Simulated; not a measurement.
**Tl: strain along the normal**

Tl (hcp, P6_3/mmc, 28.627 Å³/atom at rest, c along z) under an equal strain ε in the (0001) plane with the normal axis free, as in a coherent film. PBEsol without spin-orbit coupling in a plane-wave DFT program (PAW, default set), 420 eV, 19×19×11 Γ-centred mesh, Fermi-Dirac smearing 0.10 eV; ions are relaxed within the symmetry of each cell.

Here s stands for strain and y for normal strain.

```csv
strain (%),normal strain (%)
-1.50,1.76
-1.00,1.16
-0.50,0.56
0.00,0.00
0.50,-0.49
1.00,-0.93
1.50,-1.32
3.00,?
```

Fit y of the 7 rows that show it with a straight line. Means: s 0, y 0.106. About the means, the sum of products is -7.2350 and the sum of squares of s is 7.0000; the slope is their ratio. Least squares gives y = 0.106 - 1.0336·s. Residuals (row less fit): 0.104, 0.020, -0.063, -0.106, -0.079, -0.002, 0.124; standard error 0.098 (degrees of freedom: 5). The slope, -1.03 ± 0.04, is the elastic response of the normal axis, −2C13/C33.

Question: Estimate the missing y (s = 3.00); what did the run itself give?

Answer: y = 0.106 - 1.0336 × 3.0 = -2.995%. The calculation gives -2.50%, 0.495% above the prediction (11.6 % of the range of y in the table once this row is filled in). The row lies outside the fitted rows, so this is an extrapolation. From the scatter of the fitted rows alone, a prediction at this place has a standard error of 0.153%, so the miss is 3.2 times that.

One order more, fitted to all 13 runs of the series, follows each within 0.08, so most of the miss is curvature: the normal axis responds more steeply under in-plane compression than under tension. The slope changes mostly near zero strain and levels off on both sides, so a parabola is only a rough description. In a metal these values are sensitive to mesh and smearing; energies are taken to zero smearing, stresses follow the free energy. Rows are the converged runs of the series near zero and its far end; series whose fitted rows scatter by over a few per cent of the range, as at a crossing or softening among them, aren't shown in this form. Most that stay on the fit to the last digits aren't either.
